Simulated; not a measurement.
Starting geometry of a relaxation of a model of amorphous Hf$_{18}$O$_{39}$La$_{2}$, as a machine-learned potential (CHGNet) left it. It is a model cell: composition and starting density were chosen by hand, and all elements were melted together.

```
CELL_PARAMETERS angstrom
      9.20781     0.00000     0.00000
      0.00000     9.20781     0.00000
      0.00000     0.00000     9.20781
ATOMIC_POSITIONS crystal
  Hf 0.74162 0.10201 0.91015
  Hf 0.33171 0.71775 0.19259
  Hf 0.50217 0.83631 0.83637
  Hf 0.72022 0.47950 0.76224
  Hf 0.35007 0.48570 0.46626
  Hf 0.70635 0.71769 0.09304
  Hf 0.89766 0.97335 0.35632
  Hf 0.72281 0.27288 0.49595
  Hf 0.20711 0.82894 0.54547
  Hf 0.39924 0.24008 0.76424
  Hf 0.49704 0.33783 0.16473
  Hf 0.07336 0.89306 0.07245
  Hf 0.18087 0.20846 0.04381
  Hf 0.83778 0.38380 0.10466
  Hf 0.84454 0.81713 0.70720
  Hf 0.03937 0.11676 0.71196
  Hf 0.55434 0.87713 0.44532
  Hf 0.21994 0.14837 0.39343
  O  0.05730 0.87794 0.72432
  O  0.05305 0.38312 0.07149
  O  0.62363 0.82914 0.64004
  O  0.17956 0.36191 0.42036
  O  0.36286 0.97309 0.42176
  O  0.87574 0.79528 0.48327
  O  0.97421 0.07357 0.94555
  O  0.06826 0.01457 0.49501
  O  0.24141 0.00010 0.00236
  O  0.15753 0.27116 0.82492
  O  0.14486 0.80858 0.28192
  O  0.69984 0.05350 0.41509
  O  0.52596 0.05939 0.84451
  O  0.90221 0.61251 0.78465
  O  0.06503 0.09007 0.23006
  O  0.33174 0.19685 0.21294
  O  0.74839 0.49475 0.54848
  O  0.33201 0.79659 0.71791
  O  0.38008 0.31665 0.97222
  O  0.18264 0.70351 0.02272
  O  0.87905 0.59759 0.16117
  O  0.38668 0.70496 0.43145
  O  0.26853 0.13439 0.62373
  O  0.73497 0.86460 0.91460
  O  0.82054 0.04144 0.71069
  O  0.36143 0.44374 0.67929
  O  0.63742 0.49705 0.09571
  O  0.14861 0.61768 0.55891
  O  0.48003 0.79058 0.05220
  O  0.92523 0.26172 0.58993
  O  0.60562 0.28824 0.68913
  O  0.35790 0.51211 0.22428
  O  0.59725 0.62840 0.84485
  O  0.80894 0.32176 0.88800
  O  0.66820 0.20381 0.09921
  O  0.83333 0.32999 0.31442
  O  0.51772 0.34661 0.39683
  O  0.86287 0.88422 0.16523
  O  0.62345 0.76185 0.28568
  La 0.15517 0.54181 0.82560
  La 0.95831 0.54411 0.40626
```

Method: PBE, scalar-relativistic without spin-orbit coupling (plane waves to 420 eV, PAW). Sampling: the zone centre alone; Fermi-Dirac width 0.02 eV; no spin polarisation. The cell may change its volume and shape.

Bonds are counted up to Hf-Hf 3.34 Å, Hf-O 2.88 Å, Hf-La 3.65 Å, O-O 1.58 Å, O-La 3.00 Å, La-La 3.96 Å. Two cations that share two anions don't count as bonded, nor two that share one unless they lie closer than Hf-Hf 3.25 Å, Hf-La 3.55 Å, La-La 3.85 Å.

Q: What does the relaxation do?

A: The energy falls by 42 meV/atom in 51 steps, and the largest force component goes from 0.37 to 0.026 eV/Å. The calculation finished and met its thresholds. The cube distorts, to cell vectors (8.79, 0.39, -0.37), (0.39, 9.17, 0.44) and (-0.37, 0.44, 9.71) Å, while the volume changes by only -0.4 %, to 777.8 Å³ (the energy change holds a step of up to some meV/atom where a fresh plane-wave basis is taken at the new cell). Stress components of up to 0.0 GPa stay. Mean coordination at one set of cut-offs (metal atoms count anions alone where O, N, F or Cl are present): Hf 6.11 to 6.50, O 3.13 to 3.36, La 6.00 to 7.00.

Q: How do the atoms move (Å, apart from the cell's own change and a common shift)?

A: 
```
atom     dx     dy     dz
----  -----  -----  -----
O55   -0.70  -0.79   1.12
Hf7   -0.31   0.93  -0.62
O33   -0.20   0.96  -0.27
O35   -0.80  -0.34  -0.06
O24   -0.74  -0.38   0.22
O27    0.05   0.02   0.76
O26   -0.16   0.09  -0.68
O20    0.35   0.33  -0.48
O21   -0.20   0.58   0.10
O51    0.31   0.08  -0.51
Hf8   -0.30  -0.36   0.38
O50    0.51  -0.02   0.32
O47    0.06  -0.48  -0.35
O49    0.11  -0.17   0.54
O54   -0.48  -0.26   0.18
La59  -0.32  -0.18   0.42
O32    0.21  -0.22  -0.45
O28    0.24  -0.46   0.07
Hf14   0.50   0.05   0.02
O19   -0.14  -0.01  -0.45
O57   -0.27   0.21  -0.30
O48   -0.11   0.32   0.29
La58   0.28   0.31   0.01
O34    0.26   0.26   0.17
O53    0.33  -0.21   0.04
O41   -0.33  -0.18  -0.08
O39    0.20  -0.07   0.31
Hf13   0.35   0.13   0.04
O25   -0.02  -0.29  -0.23
Hf11   0.34   0.05  -0.12
Hf10  -0.11  -0.18  -0.28
Hf9   -0.04   0.06  -0.32
Hf2    0.33   0.02   0.04
O45    0.29   0.02  -0.12
O52    0.19   0.03   0.25
O31   -0.19  -0.11   0.19
O37    0.24   0.15   0.06
Hf4    0.18  -0.15  -0.16
O46    0.03   0.07  -0.25
O43   -0.16   0.15  -0.15
O29    0.25  -0.07  -0.04
O40    0.22  -0.02   0.13
O22   -0.09   0.21  -0.07
Hf18   0.09   0.21   0.01
Hf17   0.15  -0.15  -0.01
O42    0.16  -0.13   0.01
O56   -0.01   0.16   0.11
O36   -0.13  -0.13  -0.07
Hf5    0.00   0.05   0.18
Hf15  -0.15  -0.06  -0.07
Hf6    0.12   0.07   0.10
O44   -0.10  -0.01   0.13
Hf3   -0.03  -0.08  -0.14
O30   -0.15  -0.01  -0.06
Hf12  -0.02  -0.07   0.12
Hf16  -0.06  -0.09   0.06
Hf1   -0.05   0.07  -0.08
O38    0.05   0.10   0.02
O23   -0.02   0.02   0.04
```
